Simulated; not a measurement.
Start of a relaxation of (K,Na)NbO3 alloy cell K3NaNb4O12 (tetragonal polar perovskite start), prepared with a machine-learned potential:

```yaml
crystal:
  lattice:
    - [4.01195, 4.01195, 4.19468]
    - [-4.01195, 4.01195, -4.19468]
    - [-4.01195, 4.01195, 4.19468]
  atoms:
    - { symbol: Nb, position: [0.49824, 0.46393, 0.53607] }
    - { symbol: Nb, position: [0.50176, 0.96569, 0.03431] }
    - { symbol: Nb, position: [0.00000, 0.46393, 0.03431] }
    - { symbol: Nb, position: [0.00000, 0.96569, 0.53607] }
    - { symbol: K, position: [0.00000, 0.47181, 0.52819] }
    - { symbol: Na, position: [0.00000, 0.93347, 0.06653] }
    - { symbol: K, position: [0.50000, 0.47317, 0.02683] }
    - { symbol: K, position: [0.50000, 0.97317, 0.52683] }
    - { symbol: O, position: [0.25165, 0.49371, 0.75794] }
    - { symbol: O, position: [0.24733, 0.98937, 0.25796] }
    - { symbol: O, position: [0.75267, 0.49470, 0.25796] }
    - { symbol: O, position: [0.74835, 0.99042, 0.75793] }
    - { symbol: O, position: [0.25165, 0.24207, 0.50629] }
    - { symbol: O, position: [0.24733, 0.74204, 0.01063] }
    - { symbol: O, position: [0.74835, 0.24207, 0.00958] }
    - { symbol: O, position: [0.75267, 0.74204, 0.50530] }
    - { symbol: O, position: [0.49707, 0.24162, 0.75838] }
    - { symbol: O, position: [0.50293, 0.74455, 0.25545] }
    - { symbol: O, position: [0.00000, 0.24162, 0.25545] }
    - { symbol: O, position: [0.00000, 0.74455, 0.75838] }
```

Method: PBE (plane waves to 420 eV, PAW). No spin–orbit coupling; the runs are not spin-polarised. Its k-point mesh 4×4×4, Fermi–Dirac width 0.01 eV.

Held fixed: nothing of the cell; free forces relaxed under 0.03 eV/Å.

### Question
What does it relax into, and how much energy is released?

### Answer
The energy falls by 0.086 eV, and the end has space group I4mm, which the start had and the run cannot lower.

```yaml
crystal:
  lattice:
    - [3.97746, 3.97746, 4.20390]
    - [-3.97746, 3.97746, -4.20390]
    - [-3.97746, 3.97746, 4.20390]
  atoms:
    - { symbol: Nb, position: [0.49704, 0.46193, 0.53807] }
    - { symbol: Nb, position: [0.50296, 0.96489, 0.03511] }
    - { symbol: Nb, position: [0.00000, 0.46193, 0.03511] }
    - { symbol: Nb, position: [0.00000, 0.96489, 0.53807] }
    - { symbol: K, position: [0.00000, 0.47462, 0.52538] }
    - { symbol: Na, position: [0.00000, 0.93560, 0.06440] }
    - { symbol: K, position: [0.50000, 0.47298, 0.02702] }
    - { symbol: K, position: [0.50000, 0.97298, 0.52702] }
    - { symbol: O, position: [0.25121, 0.49659, 0.75462] }
    - { symbol: O, position: [0.24771, 0.98436, 0.26335] }
    - { symbol: O, position: [0.75229, 0.48894, 0.26335] }
    - { symbol: O, position: [0.74879, 0.99417, 0.75462] }
    - { symbol: O, position: [0.25121, 0.24538, 0.50341] }
    - { symbol: O, position: [0.24771, 0.73665, 0.01564] }
    - { symbol: O, position: [0.74879, 0.24538, 0.00583] }
    - { symbol: O, position: [0.75229, 0.73665, 0.51106] }
    - { symbol: O, position: [0.48609, 0.23846, 0.76154] }
    - { symbol: O, position: [0.51391, 0.75237, 0.24763] }
    - { symbol: O, position: [0.00000, 0.23846, 0.24763] }
    - { symbol: O, position: [0.00000, 0.75237, 0.76154] }
```
